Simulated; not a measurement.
## Effect of uniaxial strain ε_xx = −5.45 % on CdS

Consider CdS in the zinc blende structure (space group F-43m, No. 216; a = 5.927 Å). Axes: x, y, z lie along the cube axes.

Modification: uniaxial strain ε_xx = −5.45 %, all other strain components held at zero, atoms relaxed at fixed cell.

Computed with PBE (PAW, no spin-orbit coupling). Γ-centred 10×10×10 mesh, Fermi–Dirac width 0.05 eV.

```json
[
 {"quantity": "volume per atom", "base": "26.02 Å³", "changed": "24.60 Å³", "shift": "-1.42 Å³"},
 {"quantity": "space group", "base": "F-43m (No. 216)", "changed": "I-4m2 (No. 119)", "shift": "–"},
 {"quantity": "shortest interatomic distance", "base": "2.566 Å", "changed": "2.521 Å", "shift": "-0.0458 Å"},
 {"quantity": "energy relative to the base (free energy F)", "base": "0 meV/atom", "changed": "+17 meV/atom", "shift": "+17 meV/atom"},
 {"quantity": "pressure (mean of the normal stresses, compression positive)", "base": "0.00 GPa", "changed": "3.31 GPa", "shift": "+3.31 GPa"},
 {"quantity": "band gap", "base": "1.04 eV", "changed": "1.06 eV", "shift": "+0.02 eV"},
 {"quantity": "gap character", "base": "direct at Γ", "changed": "direct at Γ", "shift": "–"},
 {"quantity": "electron mass", "base": "0.12 mₑ (at Γ)", "changed": "0.12 mₑ along x, 0.13 mₑ across (at Γ)", "shift": "–"},
 {"quantity": "hole mass", "base": "–", "changed": "0.13 mₑ along x, 0.75 mₑ across (at Γ)", "shift": "–"},
 {"quantity": "valence-band top at Γ (three highest levels, from the VBM)", "base": "0.00, 0.00, 0.00 eV", "changed": "0.00, -0.15, -0.15 eV", "shift": "–"},
 {"quantity": "stress (xx, yy, zz, yz, xz, xy; compression positive)", "base": "–", "changed": "(3.82, 3.05, 3.05, 0.00, 0.00, 0.00) GPa", "shift": "–"}
]
```

Final structure:

```
CdS
1.0
    0.00000     2.96331     2.96331
    2.80181     0.00000     2.96331
    2.80181     2.96331     0.00000
S Cd
1 1
Direct
  0.75000   0.75000   0.75000
  0.00000   0.00000   0.00000
```

Effective masses come from finite differences of ±0.01 Å⁻¹. No phonon test of stability was made. k-point labels follow each cell's own Brillouin zone.
